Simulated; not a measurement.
Substrate model: C(100) 2x1 dimer surface, 2 rows of 3 dimers, 6 layers, bottom layer H-capped and fixed; cell 10.1 x 7.5 Å; about 4 Å thick over the host's atoms, 24 atoms held. Method: PBE-D3(BJ) (plane waves to 420 eV, PAW). k mesh 1 x 2 x 1. The slab states were run without spin polarisation. Slab thickness, cell and mesh are as stated and are not converged limits. Electronic energies at 0 K: ends relaxed, saddle points by climbing-image NEB or a search from the band's top, no zero-point energy. A partial Hessian shows a single imaginary mode at the top, within the atoms moved. The ends were relaxed from one prepared geometry each.

Structure at the top of the path for: CH4 dissociates at its C-H bond, C on C and H on C (intradimer).

```xyz
89
Lattice="10.0604 0.0000 0.0000 0.0000 7.5453 0.0000 0.0000 0.0000 21.0000" Properties=species:S:1:pos:R:3 pbc="T T T"
C      1.1934     0.6300     6.2723
C      2.5831     0.6287     6.2764
C      0.7085     1.8867     5.5788
C      3.0598     1.8854     5.5757
C      1.8879     1.8862     4.5623
C      4.4021     1.8864     4.7141
C      1.8848     0.6284     3.7620
C      4.4017     0.6284     3.7269
C      0.7024     0.6285     2.8284
C      3.0692     0.6288     2.8299
C      1.0668     1.8863     2.0125
C      2.7059     1.8863     2.0125
H      0.6382     1.8863     1.0000
H      3.1346     1.8863     1.0001
C      1.1969     3.1438     6.2572
C      2.5875     3.1438     6.2831
C      0.7085     4.4009     5.5789
C      3.0600     4.4022     5.5762
C      1.8880     4.4015     4.5625
C      4.4021     4.4014     4.7143
C      1.8868     3.1439     3.7612
C      4.4030     3.1439     3.7263
C      0.7034     3.1439     2.8287
C      3.0701     3.1439     2.8289
C      1.0668     4.4014     2.0125
C      2.7059     4.4014     2.0125
H      0.6382     4.4014     1.0000
H      3.1346     4.4014     1.0001
C      1.1934     5.6577     6.2725
C      2.5830     5.6590     6.2765
C      0.7099     6.9165     5.5808
C      3.0618     6.9165     5.5802
C      1.8864     6.9165     4.5643
C      4.4031     6.9166     4.7182
C      1.8848     5.6593     3.7621
C      4.4017     5.6594     3.7269
C      0.7025     5.6592     2.8284
C      3.0692     5.6589     2.8299
C      1.0668     6.9165     2.0125
C      2.7059     6.9165     2.0125
H      0.6382     6.9165     1.0000
H      3.1346     6.9165     1.0001
C      6.2191     0.6305     6.2904
C      7.6157     0.6315     6.2421
C      5.7436     1.8880     5.5809
C      8.1016     1.9069     5.5861
C      6.9254     1.9028     4.5842
C      9.4316     1.8867     4.7137
C      6.9120     0.6356     3.7708
C      9.4322     0.6299     3.7259
C      5.7333     0.6301     2.8313
C      8.0971     0.6311     2.8339
C      6.0970     1.8863     2.0125
C      7.7361     1.8863     2.0125
H      5.6685     1.8863     1.0000
H      8.1648     1.8863     1.0001
C      6.1856     3.1439     6.3069
C      7.7664     3.1437     6.4125
C      5.7435     4.4000     5.5811
C      8.1017     4.3808     5.5865
C      6.9254     4.3849     4.5844
C      9.4316     4.4010     4.7138
C      6.9222     3.1439     3.7673
C      9.4345     3.1439     3.7259
C      5.7366     3.1439     2.8325
C      8.1011     3.1439     2.8303
C      6.0970     4.4014     2.0125
C      7.7361     4.4014     2.0125
H      5.6685     4.4014     1.0000
H      8.1648     4.4014     1.0001
C      6.2192     5.6576     6.2903
C      7.6158     5.6564     6.2421
C      5.7455     6.9167     5.5769
C      8.0943     6.9166     5.5658
C      6.9075     6.9166     4.5613
C      9.4316     6.9165     4.7116
C      6.9120     5.6521     3.7709
C      9.4322     5.6578     3.7260
C      5.7333     5.6577     2.8313
C      8.0971     5.6566     2.8339
C      6.0970     6.9165     2.0125
C      7.7361     6.9165     2.0125
H      5.6685     6.9165     1.0000
H      8.1648     6.9165     1.0001
C      5.2819     3.1555     8.0979
H      6.4427     3.1397     7.5965
H      5.4136     4.1073     8.6215
H      5.4679     2.2613     8.7026
H      4.3029     3.1014     7.6124
```

```
Quantity                                                                Value
-----------------------------------------------  ----------------------------
Forward barrier                                                       1.68 eV
Backward barrier                                                      5.24 eV
Path length                                                            7.01 Å
Band iterations                                                            13
Movable images                                                              7
Barrier without the D3 term at these geometries                       1.85 eV
Cost of this run                                 very roughly 70 core-minutes
```
